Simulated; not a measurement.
The reference is Au in the fcc (Cu type) structure (space group Fm-3m, No. 225; a = 4.0830 Å; relaxed with 0.1 eV smearing). Axes: x, y, z lie along the cube axes.

Computed with PBEsol (plane waves to 420 eV, PAW, without spin-orbit coupling).

A first run, uniaxial strain ε_yy = −2.44 %, gives secant values C11 ≈ 210 GPa and C12 ≈ 180 GPa from its stress. A second run applies isotropic strain +2.52 %.

Question: What does linear elasticity predict for the bulk modulus −ΔP/(ΔV/V₀) in the second run, and what does the run give?

Answer: Linear elasticity: (C11 + 2 C12)/3 = 190 GPa. The run gives 140 GPa; any difference comes from nonlinear terms at these strains and numerical noise.

Stability against distortions to lower symmetry was not tested.

The program is a first-principles code.
